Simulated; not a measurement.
## Defect calculation: Cu on the Si site + 1 H in silicon

These are PBE, PAW (plane waves to 420 eV) values and carry that method's errors. The supercell holds 64 host sites (2×2×2 repeats of the unit cell), with a 2×2×2 shifted k-point sampling for the final energies. Sites at the start: the Si site; H antibonding at the dopant. On relaxation H moved to bridge Cu and one neighbouring Si (1.57 Å and 1.63 Å away in the neutral cell). Energies of charged states are corrected for periodic images (point charge plus alignment at distant sites). Dielectric constants: PBE linear response of the host. Host gap at this level: 0.61 eV. These values are not converged in cell size to better than tenths of an eV. PBE underestimates the host's gap, which shifts levels and can delocalise carriers. Spin–orbit coupling is left out, and no Hubbard U is applied to the open shells. Each state is the lowest found from its start.

Formation energies E_f are given with the Fermi level at the valence-band maximum. Chemical conditions: host crystal and elements as references (Δμ(Si) = 0.00 eV, Δμ(Cu) = 0.00 eV, Δμ(H) = 0.00 eV; Cu taken from its element, since no compound that bounds it was computed at this level; H taken from its element, since no compound that bounds it was computed at this level; only phases computed here count, gases as isolated molecules at 0 K). Reference phases: Cu: fcc Cu, H: H2 molecule in a box, Si: silicon.

```csv
charge,moment (μB),largest move off a lattice site (Å),image correction with alignment (eV),"E_f, host crystal and elements as references (eV)",above the lowest spin state (eV)
+1†,quenched,0.21,0.11,–,0.00
+1†,quenched,0.21,0.11,–,0.00
0†,0.0,0.15,0.00,2.07,0.00
0†,not spin-polarised,0.15,0.00,2.07,0.00
−1†,quenched,0.11,0.10,–,0.00
```

† Not settled in this cell, so no level is given: charge +1: a level filled in part, carriers not clearly localised, level within 0.1 eV of a band edge or past it; charge 0: carriers not clearly localised; charge −1: a level filled in part.

Starting moments that weren't kept: charge +1 began with 1 μB and ended with 0.0; charge +1 began with 3 μB and ended with 0.0; charge 0 began with 2 μB and ended with 0.0; charge −1 began with 1 μB and ended with 0.0.

No other site or start that was run ended lower by more than 0.1 eV.
